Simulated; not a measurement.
One base run on As2S3 (P-1, 20 atoms in the cell) and variants with one or two settings moved

```yaml
crystal:
  lattice:
    - [5.81432, 0.00000, 0.00000]
    - [0.01407, 8.95694, 0.00000]
    - [2.42471, 2.06110, 10.10809]
  atoms:
    - { symbol: As, position: [0.60730, 0.64096, 0.32460] }
    - { symbol: As, position: [0.39270, 0.35904, 0.67540] }
    - { symbol: As, position: [0.17984, 0.82808, 0.16640] }
    - { symbol: As, position: [0.82016, 0.17192, 0.83360] }
    - { symbol: As, position: [0.62378, 0.32487, 0.16991] }
    - { symbol: As, position: [0.37622, 0.67513, 0.83009] }
    - { symbol: As, position: [0.06652, 0.13928, 0.32857] }
    - { symbol: As, position: [0.93348, 0.86072, 0.67143] }
    - { symbol: S, position: [0.09644, 0.07764, 0.12666] }
    - { symbol: S, position: [0.90356, 0.92236, 0.87334] }
    - { symbol: S, position: [0.49365, 0.87759, 0.24625] }
    - { symbol: S, position: [0.50635, 0.12241, 0.75375] }
    - { symbol: S, position: [0.24557, 0.37599, 0.25363] }
    - { symbol: S, position: [0.75443, 0.62401, 0.74637] }
    - { symbol: S, position: [0.94009, 0.72977, 0.36815] }
    - { symbol: S, position: [0.05991, 0.27023, 0.63185] }
    - { symbol: S, position: [0.69791, 0.22932, 0.37154] }
    - { symbol: S, position: [0.30209, 0.77068, 0.62846] }
    - { symbol: S, position: [0.74496, 0.57394, 0.12483] }
    - { symbol: S, position: [0.25504, 0.42606, 0.87517] }
```

Base run A: the program with PBEsol, default PAW files made with PBE, self-consistent single point.

Its settings: basis.ecutwfc = 420 eV; kpoints.mp_grid.grid = 3 2 2; hamiltonian.xc = pbesol; hamiltonian.pseudopotentials = {kind: paw} (the program's default PAW files); scf.occupations.method = fixed.

The starting cell comes from a database of computed structures (which also holds hypothetical and non-ambient phases and stackings), without a prior relaxation at this level. The program's pressure includes its estimate of the finite-basis (Pulay) stress.

ΔF is the free energy per atom less that of run A. 

Run A gave: pressure (GPa) -0.33; largest force (eV/Å) 0.188; gap on the mesh (eV) 1.850; k-points 8.

Runs:
- B: kpoints.mp_grid.grid: 3 2 2 → 4 3 3
- C: scf.occupations.method: fixed → cold; scf.occupations.width: default → 0.3 eV; width narrowed by the program to 0.2380 eV
- D: crystal.symmetry.detect: default → false
- E: scf.convergence.dr2_threshold: default (1e-07 eV) → 0.01 eV
- F: scf.mixing.preconditioner: default (the program chose Resta) → kerker; scf.mixing.q_tf: default → 3
- G: scf.mixing.algorithm: default (the program chose MSR1) → msr1
- H: scf.mixing.algorithm: default (the program chose MSR1) → broyden; scf.mixing.beta: default → 0.9
- I: scf.algorithm: default → direct_min

Problem. What does run B change against A?

Solution. The free energy hardly moves (within 1 meV/atom), the pressure stays at -0.33 GPa, the largest force goes from 0.188 to 0.194 eV/Å and the gap on the mesh goes from 1.850 to 1.864 eV.

```csv
run,ΔF (meV/atom),pressure (GPa),largest force (eV/Å),gap on the mesh (eV),k-points
A,0.00,-0.33,0.188,1.850,8
B,0.16,-0.33,0.194,1.864,19
C,0.00,-0.33,0.188,1.850,8
D,0.00,-0.33,0.188,1.850,8
E,0.00,-0.33,0.188,1.851,8
F,0.00,-0.33,0.188,1.850,8
G,0.00,-0.33,0.188,1.850,8
H,0.00,-0.33,0.188,1.850,8
I,0.00,-0.33,0.188,1.850,8
```

Keys are those of the program.
